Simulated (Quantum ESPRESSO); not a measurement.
A user runs Quantum ESPRESSO on VO₂ (P4_2/mnm, 6 atoms in the cell) and asks whether the run is sound. The aim is a self-consistent single point with DFT, PBEsol, plane waves, GBRV 1.5 ultrasoft (PBESOL) pseudopotentials.

Cell that was meant: a = 4.4802 Å, b = 4.4802 Å, c = 3.0262 Å, α = 90.00°, β = 90.00°, γ = 90.00°.

Part of the input:

```fortran
O     0.2003600000    0.7996400000    0.5000000000
O     0.7996400000    0.2003600000    0.5000000000
K_POINTS {automatic}
1 1 1  0 0 0
```

The program printed (abridged):

```
     G-vector sticks info
     --------------------
     sticks:   dense  smooth     PW     G-vecs:    dense   smooth      PW
   [... lines left out ...]

     number of k points=     1  Marzari-Vanderbilt smearing, width (Ry)=  0.0200
                       cart. coord. in units 2pi/alat
        k(    1) = (   0.0000000   0.0000000   0.0000000), wk =   1.0000000

     Dense  grid:    55401 G-vectors     FFT dimensions: (  54,  54,  40)

     Smooth grid:    19505 G-vectors     FFT dimensions: (  40,  40,  30)

     Initial potential from superposition of free atoms

     starting charge      49.9977, renormalised to      50.0000

     negative rho (up, down):  7.873E-04 5.749E-04
     Self-consistent Calculation

     iteration #  1     ecut=    50.00 Ry     beta= 0.30

     negative rho (up, down):  8.453E-04 9.005E-04

     total energy              =    -418.14218815 Ry
     estimated scf accuracy    <       3.47960926 Ry

     total magnetization       =     2.00 Bohr mag/cell
     absolute magnetization    =     2.21 Bohr mag/cell

     iteration #  2     ecut=    50.00 Ry     beta= 0.30

     negative rho (up, down):  5.873E-04 9.289E-04

     total energy              =    -418.20720103 Ry
     estimated scf accuracy    <       4.18265561 Ry

   [... lines left out ...]
     absolute magnetization    =     2.87 Bohr mag/cell

     iteration # 23     ecut=    50.00 Ry     beta= 0.30

     negative rho (up, down):  3.363E-04 2.981E-03

     Magnetic moment per site  (integrated on atomic sphere of radius R)
     atom   1 (R=0.175)  charge=  9.4339  magn=  1.0072
     atom   2 (R=0.175)  charge=  9.4339  magn=  1.0072
     atom   3 (R=0.175)  charge=  5.3099  magn= -0.0057
     atom   4 (R=0.175)  charge=  5.3099  magn= -0.0057
     atom   5 (R=0.175)  charge=  5.3099  magn= -0.0057
     atom   6 (R=0.175)  charge=  5.3099  magn= -0.0057
     End of self-consistent calculation

     the Fermi energy is     9.8506 ev

!    total energy              =    -418.87729372 Ry
     estimated scf accuracy    <          5.9E-10 Ry
     smearing contrib. (-TS)   =      -0.00421909 Ry
     internal energy E=F+TS    =    -418.87307463 Ry

     total magnetization       =     2.69 Bohr mag/cell
     absolute magnetization    =     2.87 Bohr mag/cell

     convergence has been achieved in  23 iterations

     negative rho (up, down):  3.363E-04 2.981E-03

     Forces acting on atoms (cartesian axes, Ry/au):

     atom    1 type  1   force =     0.00000000    0.00000000   -0.00000000
     atom    2 type  1   force =     0.00000000    0.00000000    0.00000000
   [... lines left out ...]
     Total force =     0.225670     Total SCF correction =     0.000003
   [... lines left out ...]

     negative rho (up, down):  3.363E-04 2.981E-03
          total   stress  (Ry/bohr**3)                   (kbar)     P=       39.79
  -0.00015206   0.00000000   0.00000000          -22.37        0.00        0.00
   0.00000000  -0.00015206   0.00000000            0.00      -22.37        0.00
   0.00000000   0.00000000   0.00111558            0.00        0.00      164.11

   JOB DONE.
```

### Question
Can these results be used? Check the input.

### Answer
The run is not sound. The fault is a single k-point for a small metallic cell. One k-point cannot sample the Fermi surface of a small cell. To fix it, use a converged k-point mesh. The run converged in 23 iterations without an error; against the sound input the free energy rises by 1.04 eV/atom, the pressure goes from -12.76 to 3.98 GPa, the largest force goes from 0.329 to 2.901 eV/Å and the size of the net moment goes from 0.33 to 0.45 μB/atom.

An input that runs soundly differs in these lines (not the only fix; some lines may just follow from the change or write a value another way):
```diff
-1 1 1  0 0 0
+6 6 9  0 0 0
```

With that input, the run converged in 16 iterations: free energy E − TS -5705.3544 eV; Fermi level (on the code's own zero) 10.39 eV; pressure -12.76 GPa; largest force (vector length) 0.329 eV/Å; size of the cell's spin moment 2.00 μB (DFT, PBEsol, plane waves, GBRV 1.5 ultrasoft (PBESOL) pseudopotentials).

On the sound input: the starting cell comes from a database of computed structures (which also holds hypothetical and non-ambient phases and stackings), without a prior relaxation at this level. Its lattice was rescaled by a random factor within 2.5 % of one. The magnetic order is the one reached from the typed start; others were not searched systematically. With a pressure of about -13 GPa the cell is away from its equilibrium volume at this level.
